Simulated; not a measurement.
# Pressure series in Ag3SI

The reference is Ag3SI in the anti-perovskite structure (space group Pm-3m, No. 221; a = 4.8687 Å).

Cell and atoms are relaxed at each pressure.

All numbers come from PBEsol, PAW, 420 eV (spin-orbit coupling left out).

Notes on the quantities. enthalpy: H = E + PV relative to the base's energy.

```tsv
case	density	enthalpy	band gap
base	6.94 g/cm³	–	0.71 eV
pressure −2 GPa	6.69 g/cm³	-0.29 eV/atom	0.62 eV
pressure −1 GPa	6.82 g/cm³	-0.15 eV/atom	0.67 eV
pressure 0.3 GPa	6.98 g/cm³	+0.04 eV/atom	0.73 eV
pressure 0.7 GPa	7.02 g/cm³	+0.10 eV/atom	0.75 eV
pressure 1.5 GPa	7.11 g/cm³	+0.21 eV/atom	0.78 eV
pressure 3 GPa	7.27 g/cm³	+0.42 eV/atom	0.80 eV
pressure 5 GPa	7.45 g/cm³	+0.69 eV/atom	0.76 eV
pressure 7.5 GPa	7.66 g/cm³	+1.02 eV/atom	0.70 eV
pressure 10 GPa	7.85 g/cm³	+1.35 eV/atom	0.65 eV
```

Spin-orbit coupling, missing from the scalar runs, can matter with I. Load acts through the strain it causes; cell and atoms are relaxed under it. Stability against distortions was not tested. No other phases were tried under pressure.
